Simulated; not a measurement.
A periodic model of amorphous Si₃₀N₃₆C₃: The frame is taken from the quench, at a set temperature of 300 K (mean kinetic temperature of the stretch 331 K), run with the CHGNet potential and a short-range wall. N atoms were pushed apart under 1.9 Å during the dynamics, to hinder bonds among them. The volume is set by the preparation, not predicted. It is a model cell: composition and starting density were chosen by hand, and all elements were melted together. The stretch lasted under a few ps.

```xyz
69
Lattice="9.1679 0.0000 0.0000 0.0000 9.1679 0.0000 0.0000 0.0000 9.1679" Properties=species:S:1:pos:R:3 pbc="T T T"
Si     3.1407     2.6144     7.4328
Si     5.5442     8.4250     5.3299
Si     3.8269     8.7122     2.9178
Si     3.1938     7.1151     5.2078
Si     6.1507     5.3904     6.1782
Si     5.6021     2.3735     0.1535
Si     6.2589     5.0274     8.9524
Si     6.3978     0.7755     2.5586
Si     1.4293     2.0039     0.3909
Si     8.9763     4.4008     8.0197
Si     0.0501     7.4916     4.2437
Si     0.9983     6.5870     7.0360
Si     8.3562     1.6860     7.3751
Si     9.1180     8.9324     1.8678
Si     4.3233     0.6752     9.0853
Si     5.4480     7.3151     0.8456
Si     2.5274     7.2140     0.6656
Si     0.9944     1.4516     3.2849
Si     3.7005     2.6025     2.4183
Si     6.1053     1.7975     6.6237
Si     7.9764     8.5709     6.8605
Si     6.8197     6.1877     3.5175
Si     4.0373     5.6816     2.7199
Si     9.1158     6.4262     1.2363
Si     3.6711     5.6596     7.6553
Si     6.1162     3.7458     2.8504
Si     3.2989     1.0706     5.4377
Si     2.1957     4.5341     0.5642
Si     1.2919     3.6108     5.4757
Si     7.8260     3.0697     4.4549
N      8.8583     7.4349     7.8726
N      2.4421     6.9128     8.0087
N      1.4709     7.1636     5.3865
N      3.3570     7.1213     3.5388
N      8.4895     6.4805     2.9633
N      2.8773     1.1047     3.5250
N      3.8303     8.3292     1.0132
N      0.6430     4.8709     6.6665
N      0.3441     2.9082     4.1999
N      6.3311     3.8303     1.0384
N      6.9661     2.2235     3.1563
N      4.2633     5.8159     6.0444
N      0.1316     9.1283     3.6895
N      6.7276     1.9894     8.2266
N      1.1557     7.6988     1.3797
N      2.9481     4.1950     8.1591
N      7.4509     8.9695     1.6210
N      4.4739     2.2675     6.2017
N      6.9743     4.5192     4.0508
N      7.4501     2.5630     5.9512
N      0.2330     2.6849     8.4258
N      0.4573     5.0055     0.4117
N      4.9117     1.4994     1.7141
N      2.7595     1.3042     8.6519
N      5.3731     8.9929     3.6665
N      2.2908     3.0618     1.5318
N      6.3293     0.0107     6.5960
N      8.0228     7.5582     5.3801
N      7.2856     4.9303     7.5602
N      5.6595     6.2232     2.2453
N      3.0519     5.7901     1.3056
N      2.0177     2.1437     6.1679
N      4.4522     3.9842     3.1849
N      0.5469     1.2746     1.6020
N      3.8036     8.6385     5.7356
N      5.1043     6.1128     8.7510
C      7.0527     8.1458     0.4735
C      8.1879     7.3922     0.0197
C      6.6707     6.9405     5.1797
```

Level of theory: PBE, scalar-relativistic without spin-orbit coupling (plane waves to 420 eV, PAW). Sampling: the zone centre alone; Fermi-Dirac width 0.02 eV; no spin polarisation.

### Question
What static pressure (without the ions' kinetic part) does the frame have on this sampling and cutoff?

### Answer
4.38 GPa

### Question
Give the DFT forces beside those of the CHGNet potential, and the mean absolute difference of the components.

### Answer

```
atom     Fx     Fy     Fz  Fx CHGNet  Fy CHGNet  Fz CHGNet
----  -----  -----  -----  ---------  ---------  ---------
Si1    1.57  -0.71   0.65      -0.03      -0.26      -0.27
Si2   -0.46  -0.40  -0.64      -0.28      -0.10      -0.51
Si3   -0.19  -0.13  -0.30       0.08      -0.32       0.44
Si4   -1.12  -0.98   1.69      -0.69      -0.15       0.73
Si5   -0.34   0.06  -0.03       0.11       0.33      -0.10
Si6    0.23   3.72   0.81       0.11       1.42       1.11
Si7    3.84  -2.51   0.92       1.90      -1.95       0.47
Si8   -1.64  -0.21   1.13      -0.95      -0.38       0.28
Si9   -0.01  -0.40  -0.96      -0.10       0.05      -0.53
Si10  -1.67  -1.34   2.16      -0.59      -1.42       1.25
Si11   2.45   0.44   0.39       1.50       0.25       0.25
Si12   0.19   0.52  -1.32       0.57       0.72      -0.89
Si13  -0.25   1.15   1.70      -0.09       0.39       0.40
Si14   0.86  -1.86   1.02       0.76      -1.12       0.82
Si15  -1.77  -1.97  -0.29      -0.80      -0.62       0.31
Si16   0.87  -0.09  -1.76       0.38      -0.65      -0.52
Si17   0.23   1.95  -3.31       0.27       0.85      -2.04
Si18  -0.56  -0.12   1.45      -0.63      -0.09       1.02
Si19  -0.95  -0.77   0.91      -0.65      -0.32       0.06
Si20  -2.29  -0.97   1.39      -0.64      -0.63       0.30
Si21   0.05   0.48  -0.44       0.43       0.18       0.09
Si22   2.44   0.03  -0.54       1.55       0.00      -0.25
Si23  -0.47   0.18   0.08       0.03       0.55      -0.44
Si24  -1.38  -0.31   0.87      -0.59       0.30       0.64
Si25   1.04   1.83   0.30       0.68       1.20       0.53
Si26   0.59  -1.97  -4.10       0.20      -1.06      -1.91
Si27  -0.40   2.42  -0.14      -0.27       1.27       0.03
Si28  -0.54  -0.90   0.17      -0.43      -0.68       0.32
Si29   2.38   1.39  -0.67       0.18       0.10       0.47
Si30   0.66  -1.44  -2.59       0.12      -0.69      -1.13
N31   -1.58   0.42   0.66      -1.18       0.50       0.28
N32    0.33  -1.00   1.29       0.13      -0.53       0.58
N33   -1.45  -0.13   0.76      -0.99      -0.61       0.53
N34    1.04  -0.82  -1.02       0.58      -0.37      -1.19
N35    0.29   0.69  -0.75       0.36      -0.09      -0.27
N36   -0.15   0.99   0.10      -0.04       0.20      -0.04
N37    1.13  -0.07   2.33       0.91       0.27       0.80
N38    0.49   0.11  -1.21       0.41       0.34      -1.00
N39    0.38  -1.07  -0.96       0.69      -0.47      -0.82
N40   -0.38  -0.24   0.40      -0.39      -0.20      -0.31
N41    0.08   1.15   1.38       0.45       0.94       0.84
N42   -0.69   0.73  -0.27      -0.11       0.00       0.02
N43    1.19   0.56  -2.03       0.82       0.64      -1.53
N44    3.66  -0.78  -2.37       0.90      -0.32      -0.41
N45   -1.44   0.92   1.33      -1.57       0.60       1.01
N46    0.00  -0.78   0.37       0.33      -0.68       0.27
N47   -1.82   0.34  -0.88      -1.06       0.27      -0.16
N48   -0.29  -1.66   0.35      -0.07      -0.71       0.24
N49    0.16   1.32   0.72       0.27       0.73       0.44
N50    1.26  -1.30   1.91       0.49      -0.67       0.58
N51   -0.33   0.12  -1.20      -0.22      -0.07      -0.39
N52    1.90  -0.16  -0.12       0.67      -0.12      -0.02
N53    0.28   0.31  -0.48      -0.06       0.28      -0.42
N54   -1.36   0.79  -0.07       0.20       0.41      -0.27
N55    0.86   1.05  -1.14       0.54       0.47      -0.76
N56    0.79   1.34  -0.68       0.58       1.07      -0.21
N57    0.42   1.25  -0.57      -0.16       0.36      -0.31
N58   -2.08  -0.42   1.78      -1.02      -0.15       1.46
N59   -0.19  -0.34   1.17      -0.49       0.06       0.56
N60   -0.76   0.40   0.98      -0.65       0.73       0.28
N61    0.28  -2.69   1.27       0.12      -1.70       0.83
N62   -0.10  -0.44  -0.48       0.17      -0.11      -0.57
N63   -2.07  -0.14  -0.79      -1.27      -0.31      -0.18
N64    1.22   0.97   0.50       0.58       0.58       0.58
N65    0.37  -0.23  -0.04       0.36       0.10       0.28
N66   -3.27   2.31  -1.09      -2.00       1.58      -0.54
C67   -1.44   0.77   0.22       0.41       0.08       0.17
C68   -0.22  -1.70  -0.29      -0.37      -0.44      -1.15
C69    0.16   0.31   0.37      -0.46       0.17      -0.15
```
(forces in eV/Å)
Mean absolute difference 0.539 eV/Å against an r.m.s. DFT component of 1.24 eV/Å.
